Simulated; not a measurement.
Unnamed-code run on In₂CdS₄ (Fd-3m, 14 atoms in the cell): self-consistent single point.

Computed with PBE (plane waves, PAW; the unnamed code).

```xyz
14
Lattice="0.0000 5.2230 5.2230 5.2230 0.0000 5.2230 5.2230 5.2230 0.0000" Properties=species:S:1:pos:R:3 pbc="T T T"
In     1.3058     1.3058     1.3058
In     1.3058     3.9173     3.9173
In     3.9173     1.3058     3.9173
In     3.9173     3.9173     1.3058
Cd     7.8345     7.8345     7.8345
Cd     5.2230     5.2230     5.2230
S      3.7877     3.7877     3.7877
S      3.7877     6.6583     6.6583
S      6.6583     3.7877     6.6583
S      6.6583     6.6583     3.7877
S      9.2698     9.2698     9.2698
S      9.2698     6.3992     6.3992
S      6.3992     9.2698     6.3992
S      6.3992     6.3992     9.2698
```

Reference input (self-consistent single point, DFT, PBE, plane waves, default PAW files): basis.ecutwfc = 420 eV; kpoints.mp_grid.grid = 6 6 6; hamiltonian.xc = pbe; hamiltonian.pseudopotentials = {kind: paw} (the program's default PAW files); scf.occupations.method = fermi_dirac; scf.occupations.width = 0.1 eV. This run's input differs from it in these lines:

Unnamed-code input:
```diff
@@ -21,3 +21,3 @@
 basis:
-  ecutwfc: 420.0
+  ecutwfc: 170.0
 kpoints:
```

Log, with long lists cut:

```
SCF iter   1: F=—  HF=-45963.774364 eV  |F-HF|=—  |Δ(HF+E_count)|=         —  Δρ=1.84e-1  dr2=5.20e1  ethr=1.77e-3  ⟨swp⟩=7.9  Hψ=5412  notcnv=0  defer=3
all-band conjugate gradients solve this SCF's bands
preconditioner: auto → Resta (q_TF=auto, 2.424 Å⁻¹)
SCF iter   2: F=—  HF=-45938.115681 eV  |F-HF|=—  |Δ(HF+E_count)|=    2.57e1  Δρ=6.78e-2  dr2=5.68e0  ethr=1.77e-3  ⟨swp⟩=3.0  Hψ=3443  notcnv=0  defer=64
   [... lines left out ...]
SCF iter   6: F=—  HF=-45934.956405 eV  |F-HF|=—  |Δ(HF+E_count)|=   5.89e-5  Δρ=7.44e-5  dr2=1.76e-5  ethr=9.87e-8  ⟨swp⟩=2.0  Hψ=2278  notcnv=0  defer=53
SCF iter   7: F=—  HF=-45934.963828 eV  |F-HF|=—  |Δ(HF+E_count)|=   7.42e-3  Δρ=5.09e-5  dr2=5.98e-6  ethr=1.26e-8  ⟨swp⟩=2.0  Hψ=2290  notcnv=0  defer=53
SCF iter   8: F=—  HF=-45934.963828 eV  |F-HF|=—  |Δ(HF+E_count)|=   2.34e-7  Δρ=1.12e-5  dr2=3.20e-7  ethr=4.27e-9  ⟨swp⟩=2.0  Hψ=1884  notcnv=0  defer=53
SCF iter   9: F=-45934.963828 eV  HF=-45934.963828 eV  |F-HF|=8.93e-9  |Δ(HF+E_count)|=   2.51e-8  Δρ=4.17e-6  dr2=2.80e-8  ethr=7.14e-11  ⟨swp⟩=10.6  Hψ=5058  notcnv=0
SCF 1 converged in 9 iterations: F = -45934.963828 eV  dr2 = 2.80e-8
Free energy (F): -45934.963828 eV
Internal energy: -45934.963784 eV  (E = F + TS)
E sigma→0 (E₀):  -45934.963806 eV
Entropy (-TS):   -0.000044 eV (-0.003 meV/atom)
Fermi energy:    9.625186 eV
--- Forces (eV/Å), atoms counted from 1 ---
  atom   1  In     0.00000000     0.00000000     0.00000000
  atom   2  In     0.00000000    -0.00000000    -0.00000000
  atom   3  In     0.00000000    -0.00000000     0.00000000
  atom   4  In     0.00000000    -0.00000000    -0.00000000
  atom   5  Cd     0.00000000     0.00000000    -0.00000000
  atom   6  Cd     0.00000000     0.00000000    -0.00000000
  atom   7  S      1.12320537     1.12320537     1.12320537
  atom   8  S      1.12320537    -1.12320537    -1.12320537
   [... lines left out ...]
  atom  14  S      1.12320537     1.12320537    -1.12320537
--- Stress (GPa, compression-positive) ---
       16.241483       0.000000      -0.000000
       -0.000000      16.241483       0.000000
        0.000000       0.000000      16.241483
  P = ⅓ Tr σ = 16.2415 GPa (162.415 kbar)
  The stress holds the Pulay correction. Without it, at fixed plane waves, as pw.x and ABINIT print it: P = -424.6307 GPa
```

The run converged in 9 iterations. Against the reference run the free energy rises by 13.4 eV/atom, the pressure goes from 16.85 to 16.24 GPa, the largest force goes from 1.688 to 1.945 eV/Å and the gap on the mesh goes from 2.074 to 1.731 eV.

The starting cell was generated: these elements placed on a structure prototype, without a prior relaxation; it need not be a known phase or ordering of this composition. Its lattice was rescaled by a random factor within 2.5 % of one. Forces in this geometry exceed 1 eV/Å. The unnamed code's pressure includes its estimate of the finite-basis (Pulay) stress. Without the estimate this run gives -424.63 GPa. The cutoff lies below the one recommended for these files.
